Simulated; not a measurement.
A 73-atom cell of H interstitial in epsilon TaN, charge 0, off equilibrium (a step of a relaxation). The numbers are results of PBE, PAW (plane waves to 420 eV), not measurements. 4×4×4 Γ-centred k-points, no spin polarisation. The relaxation began from host sites. No random moves were made, so the site's symmetry is held. Other starts of this defect can end lower.

```
73
Lattice="10.455 0.000 0.000 -5.227 9.054 0.000 0.000 0.000 8.764" Properties=species:S:1:pos:R:3 pbc="T T T"
Ta     0.000     0.000     0.000
Ta     0.000     3.018     1.461
Ta     2.614     1.509     1.461
N     -1.026     1.776     0.000
N      2.051     0.000     0.000
N      1.588     2.751     0.000
Ta     0.000     0.000     2.921
Ta     0.000     3.018     4.382
Ta     2.614     1.509     4.382
N     -1.026     1.776     2.921
N      2.051     0.000     2.921
N      1.588     2.751     2.921
Ta     0.000     0.000     5.843
Ta     0.000     3.018     7.303
Ta     2.614     1.509     7.303
N     -1.026     1.776     5.843
N      2.051     0.000     5.843
N      1.588     2.751     5.843
Ta    -2.614     4.527     0.000
Ta    -2.614     7.545     1.461
Ta     0.000     6.036     1.461
N     -3.639     6.303     0.000
N     -0.562     4.527     0.000
N     -1.026     7.277     0.000
Ta    -2.614     4.527     2.921
Ta    -2.614     7.545     4.382
Ta     0.000     6.036     4.382
N     -3.639     6.303     2.921
N     -0.562     4.527     2.921
N     -1.026     7.277     2.921
Ta    -2.614     4.527     5.843
Ta    -2.614     7.545     7.303
Ta     0.000     6.036     7.303
N     -3.639     6.303     5.843
N     -0.562     4.527     5.843
N     -1.026     7.277     5.843
Ta     5.227     0.000     0.000
Ta     5.227     3.018     1.461
Ta     7.841     1.509     1.461
N      4.202     1.776     0.000
N      7.279     0.000     0.000
N      6.815     2.751     0.000
Ta     5.227     0.000     2.921
Ta     5.227     3.018     4.382
Ta     7.841     1.509     4.382
N      4.202     1.776     2.921
N      7.279     0.000     2.921
N      6.815     2.751     2.921
Ta     5.227     0.000     5.843
Ta     5.227     3.018     7.303
Ta     7.841     1.509     7.303
N      4.202     1.776     5.843
N      7.279     0.000     5.843
N      6.815     2.751     5.843
Ta     2.614     4.527     0.000
Ta     2.614     7.545     1.461
Ta     5.227     6.036     1.461
N      1.588     6.303     0.000
N      4.665     4.527     0.000
N      4.202     7.277     0.000
Ta     2.614     4.527     2.921
Ta     2.614     7.545     4.382
Ta     5.227     6.036     4.382
N      1.588     6.303     2.921
N      4.665     4.527     2.921
N      4.202     7.277     2.921
Ta     2.614     4.527     5.843
Ta     2.614     7.545     7.303
Ta     5.227     6.036     7.303
N      1.588     6.303     5.843
N      4.665     4.527     5.843
N      4.202     7.277     5.843
H     -1.947     3.372     1.461
```

**Question.** Which atoms (counted from 1) feel the largest forces, and how much energy is released by the end of this relaxation?

**Answer.** 
```
atom     Fx     Fy     Fz  size (eV/Å)
----  -----  -----  -----  -----------
Ta2    1.13  -0.41   0.00         1.20
Ta39  -0.21  -1.18   0.00         1.20
Ta25  -0.29   0.51   0.61         0.85
Ta19  -0.29   0.51  -0.61         0.85
H73   -0.25   0.43   0.00         0.50
```
Relaxation lowers the energy by 0.12 eV.
